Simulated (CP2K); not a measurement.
**Several settings converged on a (001) slab of Ca3BiN (cut from a parent of space group no. 221; 10 atoms in the cell)**

```xyz
10
Lattice="4.9151 0.0000 0.0000 0.0000 4.9151 0.0000 0.0000 0.0000 21.3726" Properties=species:S:1:pos:R:3 pbc="T T T"
Ca     2.4575     0.0000     7.0000
Ca     0.0000     2.4575     7.0000
Ca     2.4575     2.4575     9.4575
Bi     0.0000     0.0000     9.4575
N      2.4575     2.4575     7.0000
Ca     2.4575     0.0000    11.9151
Ca     0.0000     2.4575    11.9151
Ca     2.4575     2.4575    14.3726
Bi     0.0000     0.0000    14.3726
N      2.4575     2.4575    11.9151
```

Base method: PBEsol, GPW, DZVP-MOLOPT-PBE-GTH basis, GTH-PBE potentials (POTENTIAL_UZH) in CP2K.

Base settings: CUTOFF = 500 Ry; REL_CUTOFF = 60 Ry; SMEAR/METHOD = FERMI_DIRAC; ELECTRONIC_TEMPERATURE = 232.09 K; KPOINTS/SCHEME = MONKHORST-PACK 2 2 1; GAMMA_CENTERED = T; XC_FUNCTIONAL = PBE:PBESOL; Ca/BASIS_SET = DZVP-MOLOPT-PBE-GTH-q10; Ca/POTENTIAL = GTH-PBE-q10; Bi/BASIS_SET = DZVP-MOLOPT-PBE-GTH-q5.

Core times come from one kind of shared machine, to one figure; runs under 30 s give none.

**The vacuum**

The mesh stays at the base's, so the ladder's end is converged at best in this setting alone.

Only quantities that move along the ladder and can be compared are tabulated; forces are left out, as grid noise moves with the cell.

```tsv
vacuum between outermost atoms (Å)	free energy less the last step's (meV/atom)	core time / last (rough)
3.0	-170.89	0.3
5.0	-26.83	0.2
7.0	-3.04	0.2
14.0	-0.81	0.4
30.0	0.00	1
```

Smallest vacuum between outermost atoms (Å) that holds the free energy within 2 meV/atom of the last step, with all finer ones: 14.0, at about 0.4 of the last step's time; the step before is off by 3.0 meV/atom.

**The k-point mesh**

Moved along: GAMMA_CENTERED.

Only quantities that move along the ladder and can be compared are tabulated.

```csv
KPOINTS/SCHEME,free energy less the last step's (meV/atom),largest difference of a force vector from the last step's (eV/Å)
MONKHORST-PACK 2 2 1,103.06,0.151
MONKHORST-PACK 3 3 1,16.34,0.144
MONKHORST-PACK 5 5 1,1.57,0.052
MONKHORST-PACK 7 7 1,0.20,0.005
MONKHORST-PACK 9 9 1,0.00,0.000
```

Coarsest KPOINTS/SCHEME that holds the forces within 0.02 eV/Å of the last step, with all finer ones: MONKHORST-PACK 7 7 1; the step before is off by 0.052 eV/Å.

Coarsest KPOINTS/SCHEME that holds the free energy within 2 meV/atom of the last step, with all finer ones: MONKHORST-PACK 5 5 1; the step before is off by 16 meV/atom.

**The cutoff of the density grid**

The mesh stays at the base's, so the ladder's end is converged at best in this setting alone.

Only quantities that move along the ladder and can be compared are tabulated.

| CUTOFF | largest difference of a force vector from the last step's (eV/Å) | core time / last (rough) |
|---|---|---|
| 250 Ry | 0.080 | 0.2 |
| 350 Ry | 0.020 | 0.3 |
| 500 Ry | 0.021 | 0.7 |
| 600 Ry | 0.008 | 0.6 |
| 750 Ry | 0.000 | 1 |

Coarsest CUTOFF that holds the forces within 0.01 eV/Å: not settled: the last two steps still differ by 0.008 eV/Å, over half the tolerance, so the ladder does not show it.

On the base run: the starting cell comes from a database of computed structures (which also holds hypothetical and non-ambient phases and stackings), without a prior relaxation at this level. The slab is cut from that crystal, and its faces are unrelaxed. Its lattice was rescaled by up to half a per cent. Spin polarisation is off, though cut faces can carry moments; the slab shows no gap. The two faces of this cut differ, and no dipole correction was used. Values carry the incompleteness of an atom-centred basis. The potentials were made for another functional than the one used. Without a gap this mesh is coarse (it stands for a supercell whose shortest in-plane vector is 10 Å).
